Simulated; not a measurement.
**zincblende GaP (F-43m) under biaxial stress in the (001) plane**

Cell and atoms are relaxed with PBEsol to each stress (compression positive); bands and masses by PBE with spin-orbit coupling, rigid bands (plane waves, PAW). Strains are changes of length against the unloaded cell.

```cif
data_GaP
_chemical_formula_sum 'Ga1 P1'
_space_group_name_H-M_alt 'P 1'
_space_group_IT_number 1
_cell_length_a 3.84557
_cell_length_b 3.84557
_cell_length_c 3.84557
_cell_angle_alpha 60.000
_cell_angle_beta 60.000
_cell_angle_gamma 60.000
loop_
_space_group_symop_operation_xyz
  'x, y, z'
loop_
_atom_site_label
_atom_site_type_symbol
_atom_site_fract_x
_atom_site_fract_y
_atom_site_fract_z
_atom_site_occupancy
Ga1 Ga 0.00000 0.00000 0.00000 1
P1 P 0.25000 0.25000 0.25000 1
```

| stress (GPa) | strain [001] (%) | strain [100] (%) | gap (eV) | mₑ* [001] | mₑ* [100] | mₕ* [001] | mₕ* [100] |
|---|---|---|---|---|---|---|---|
| -5.60 | -4.30 | 4.65 | 0.859 | 0.89 | 0.25 | 0.145 | 0.43 |
| -4.20 | -3.05 | 3.34 | 1.056 | 0.90 | 0.25 | 0.176 | 0.43 |
| -2.80 | -1.93 | 2.14 | 1.238 | 0.96 | 0.25 | 0.23 | 0.44 |
| -1.40 | -0.92 | 1.02 | 1.408 | 1.08 | 0.25 | 0.36 | 0.46 |
| 0 | 0 | 0 | 1.555 | 0.35 | 0.35 | 0.49 | 0.49 |
| 1.40 | 0.85 | -0.96 | 1.448 | 0.25 | 0.42 | 0.50 | 0.40 |
| 2.80 | 1.64 | -1.86 | 1.345 | 0.25 | 0.41 | 0.45 | 0.36 |
| 4.20 | 2.38 | -2.71 | 1.247 | 0.25 | 0.40 | 0.42 | 0.33 |

[001] is the normal of the loaded plane; [010] strains as [100]. Masses are conductivity masses at 300 K in electron masses.

From the two loads next to zero, find the biaxial modulus and the ratio of out-of-plane to in-plane strain.

Between -1.40 and 1.40 GPa the strain along [100] changes by -1.98 % and that along [001] by 1.77 %. The modulus is 2.80/0.0198 = 141 GPa and the ratio of the strains 0.89 (PBEsol, atoms relaxed). For a cubic (001) plane the ratio is 2C₁₂/C₁₁ and the modulus C₁₁ + C₁₂ − 2C₁₂²/C₁₁, which gives C₁₁ ≈ 135 GPa and C₁₂ ≈ 60 GPa.

Is the response still linear at the largest tension?

The modulus predicts 3.96 % at -5.60 GPa; the table has 4.65 %, so the crystal is softer there.

How fast does the gap move on either side of zero load?

Under tension, (1.408 − 1.555) eV over -1.40 GPa = 105 meV/GPa, or about -14 eV per unit strain; under compression, (1.448 − 1.555) eV over 1.40 GPa = -76 meV/GPa, or about 11 eV per unit strain. The two slopes part by 181 meV/GPa; gaps are resolved to about 0.01 eV, which allows 14 meV/GPa, so they differ, even in sign: the gap has a turning point near zero load.

Take the carrier density and the relaxation time as fixed, so that ρ ∝ m*. What gauge factor (Δρ/ρ)/ε follows for current along [100] at the loads next to zero?

electrons at -1.40 GPa: (0.25/0.35 − 1)/0.0102 ≈ -28; electrons at 1.40 GPa: (0.42/0.35 − 1)/-0.0096 ≈ -21; holes at 1.40 GPa: (0.40/0.49 − 1)/-0.0096 ≈ 19. These are means over a finite load; the small-strain gauge factor differs, most where the load has already emptied the upper valleys or bands. Carriers and loads whose mass moves by under 12 % aren't resolved and aren't listed. The change of shape, which adds a term of order 1 to 2, and that of the scattering between valleys or bands are left out.

Masses are those of dilute carriers in rigid bands with one relaxation time, without polarons. Third decimals of gaps are kept for the arithmetic. Every relaxation keeps the zincblende phase (space group I-4m2 under this load), so a transition, a distortion that breaks the symmetry or fracture can't show.
